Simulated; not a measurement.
Take CdTe in the wurtzite structure (space group P6_3mc, No. 186; a = 4.5829 Å, c = 7.5160 Å; a cell from a computed database, its experimental status unchecked) as the base.

Structures relaxed with DFT with PBEsol, PAW potentials and a 420 eV plane-wave cutoff, no SOC.

Base:

Simulated powder pattern, Cu Kα1, λ = 1.54056 Å (kinematic, ideal powder, no thermal factors, no anomalous dispersion; the 10 strongest lines at most, above 2 %, up to 2θ = 90°):

```
2θ (°)  I/Imax (%)    hkl
------  ----------  -----
22.38          100  (100)
23.66           58  (002)
25.36           66  (101)
32.79           37  (102)
39.29           91  (110)
42.64           93  (103)
46.37           56  (112)
59.36           34  (203)
66.45           24  (105)
73.52           35  (213)
```

Now apply this change: a hydrostatic pressure of 5 GPa.

**Question.** Predict the new powder pattern.

**Answer.** 
Simulated powder pattern, Cu Kα1, λ = 1.54056 Å (kinematic, ideal powder, no thermal factors, no anomalous dispersion; the 10 strongest lines at most, above 2 %, up to 2θ = 90°):

```tsv
2θ (°)	I/Imax (%)	hkl
23.16	100	(100)
24.36	57	(002)
26.22	67	(101)
33.87	37	(102)
40.70	90	(110)
44.02	93	(103)
48.00	54	(112)
61.50	33	(203)
68.72	23	(105)
76.38	35	(213)
```

The indices refer to the base's conventional cell; one index is shown for lines that coincide.

Load acts through the strain it causes; cell and atoms are relaxed under it. Whether these cells are dynamically stable was not tested. Competing high-pressure phases were not computed. The base started in Cmc2_1 and relaxed to P6_3mc at this level. This is not the structure that CdTe has at room temperature and ambient pressure.
